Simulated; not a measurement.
Step 1 of the relaxation of Al on the Si site + C vacancy in 3C silicon carbide, charge +1: positions (Å) and forces (eV/Å). All values below come from PBE, PAW (plane waves to 420 eV). 2×2×2 shifted k-points, no spin polarisation. The relaxation began from host sites, with small random moves.

```
63
Lattice="8.7600 0.0000 0.0000 0.0000 0.0000 -8.7600 0.0000 8.7600 0.0000" Properties=species:S:1:pos:R:3:forces:R:3 pbc="T T T"
Al    -0.0140     0.0017    -0.0583   -0.4504    0.0831    0.4038
Si     0.0356     2.2363    -2.2036   -1.1266   -0.9571    0.3055
Si     2.1634     2.2432    -0.0080    0.0505   -1.1903    0.4143
Si     2.2464     0.0000    -2.1695    0.7522    0.6407   -1.0263
C      1.1158     3.2874    -1.1512   -0.4639    1.0396    1.2446
C      1.1162     1.0740    -3.2330   -0.6900   -0.4948   -0.5750
C      3.3327     1.1243    -1.0735   -1.1559   -0.8206    0.4309
C      3.2849     3.2836    -3.2761   -0.0246   -0.0036   -0.1850
Si    -0.0297     4.4319     0.0055    0.4370   -1.9411   -0.3408
Si    -0.0124     6.6218    -2.2177   -0.1376   -2.1669   -0.0366
Si     2.1902     6.5344     0.0483    1.6635   -0.2937   -0.0258
Si     2.1930     4.3773    -2.1820    0.5166   -0.0146   -0.3062
C      1.1151     5.4284    -3.3170    0.0302    1.7165    1.2923
C      3.3446     5.4742    -1.0884   -1.9225    0.6138   -0.3115
C      3.3349     7.6399    -3.3068   -1.2845    0.0827    1.0483
Si    -0.0541    -0.0201    -4.3962    1.1807    1.0048    0.3975
Si     0.0323     2.2380    -6.5860   -0.6731   -1.4580   -0.3240
Si     2.1881     2.1823    -4.3843    0.4949   -0.0759    0.1218
Si     2.1975    -0.0591    -6.5626   -1.2864    2.5232    0.1571
C      1.0931     3.2937    -5.4739    0.1706    0.0921    0.2078
C      1.0525     1.0959    -7.7074    2.5667    0.7139    1.2081
C      3.2908     1.0944    -5.4818   -0.3466   -0.3429    0.2097
C      3.2846     3.2829    -7.6737    0.0204    0.3490    0.1332
Si     0.0001     4.3888    -4.3781   -0.7888   -0.4983   -0.2684
Si     0.0009     6.5994    -6.5177   -0.2566   -0.0742   -0.9606
Si     2.1882     6.5782    -4.3767    0.1534   -0.2635   -0.1849
Si     2.1881     4.3760    -6.5778    0.8650   -0.2474    0.3684
C      1.0834     7.6979    -5.4262    0.4965   -0.8828   -0.4695
C      1.1111     5.4269    -7.6970   -0.7023    1.6113    0.7178
C      3.2810     5.4791    -5.4681   -0.0847    0.1169   -0.3378
C      3.2777     7.7105    -7.6266    0.0286   -1.1645   -1.3409
Si     4.4089     0.0333     0.0407    0.0613   -0.7057   -0.7802
Si     4.3719     2.1877    -2.1933    0.5020    0.2568   -0.5417
Si     6.5197     2.2100    -0.0259    1.4455   -0.7846    0.7513
Si     6.5889     0.0441    -2.2260   -0.2615   -0.5851    1.1575
C      5.4809     3.2822    -1.1012   -0.6965    0.5326   -0.1750
C      5.4693     1.0907    -3.2795   -0.1941    0.0397   -0.5532
C      7.6472     1.1409    -1.1294   -0.2969    0.4864   -1.4884
C      7.6571     3.2809    -3.2862    0.4730    0.5095   -0.1447
Si     4.3750     4.3756    -0.0061    0.6018   -0.2459    0.7590
Si     4.3843     6.5655    -2.1835    1.2674    0.3257    0.1834
Si     6.5597     6.5648     0.0589    0.6307    1.0163   -0.0292
Si     6.5749     4.3827    -2.1829   -0.1175   -0.1039   -0.5488
C      5.5181     7.6558    -1.0543   -0.7300    0.4648   -0.7453
C      5.4799     5.4735    -3.2924    0.1457    0.1226    0.2908
C      7.6379     5.4677    -1.0419    0.6624    1.2431   -0.8963
C      7.6663     7.6223    -3.3272    0.0036    1.4175    0.9957
Si     4.3797     0.0030    -4.3885    0.2827    0.5527   -0.0646
Si     4.3778     2.1841    -6.5636    0.0144    0.1528   -0.1876
Si     6.5775     2.1853    -4.3783   -0.2087    0.1376   -0.0426
Si     6.5788     0.0259    -6.5166    0.0777   -0.1828   -1.4586
C      5.4707     3.2799    -5.4690    0.1211    0.1358   -0.1379
C      5.4671     1.0914    -7.6626    0.4489    0.5511    0.6572
C      7.6729     1.0963    -5.4791    0.1223    0.7002    0.4643
C      7.6719     3.2809    -7.6609   -0.4210    0.5323   -0.3947
Si     4.3859     4.3798    -4.3732   -0.0684   -0.1620   -0.1251
Si     4.3862     6.5747    -6.5654    0.0490   -0.6619    0.0346
Si     6.5763     6.5758    -4.3827   -0.6593   -1.0827   -0.5032
Si     6.5692     4.3831    -6.5784    0.0663   -0.2262    0.2959
C      5.4679     7.6659    -5.4804    0.1755    0.1496    0.3875
C      5.4825     5.4749    -7.6699   -0.7086   -0.2726    0.3804
C      7.6738     5.4767    -5.4751   -0.0580   -0.0149    0.1817
C      7.6838     7.7009    -7.6207   -0.7629   -1.9961    0.3098
```

The cell's energy here lies 1.83 eV above the relaxed end, reached after 5 steps.
